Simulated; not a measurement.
# Response to strain in HfC

The parent structure is HfC in the rock salt structure (space group Fm-3m, No. 225; a = 4.6513 Å; relaxed with 0.1 eV smearing). Axes: x, y, z lie along the cube axes.

Strains are applied to the cell and any free atomic positions relax.

All numbers come from PBE (PAW, without spin-orbit coupling).

Notes on the quantities. pressure: mean of the normal stresses, compression positive; energy relative to the base: free energy F.

```csv
case,pressure,energy relative to the base,shortest interatomic distance
base,0.0 GPa,0 meV/atom,2.326 Å
uniaxial strain ε_zz = −2.50 %,6.5 GPa,+13 meV/atom,2.268 Å
uniaxial strain ε_zz = −2.00 %,5.1 GPa,+8.4 meV/atom,2.279 Å
uniaxial strain ε_zz = −1.50 %,3.8 GPa,+4.7 meV/atom,2.291 Å
uniaxial strain ε_zz = −0.50 %,1.2 GPa,+0.5 meV/atom,2.314 Å
uniaxial strain ε_zz = +0.50 %,-1.1 GPa,+0.5 meV/atom,2.326 Å
uniaxial strain ε_zz = +1.00 %,-2.2 GPa,+1.9 meV/atom,2.326 Å
uniaxial strain ε_zz = +1.50 %,-3.3 GPa,+4.2 meV/atom,2.326 Å
uniaxial strain ε_zz = +2.50 %,-5.2 GPa,+11 meV/atom,2.326 Å
uniaxial strain ε_zz = +3.00 %,-6.1 GPa,+16 meV/atom,2.326 Å
```

Stability against distortions was not tested. All final runs are without spin polarisation.
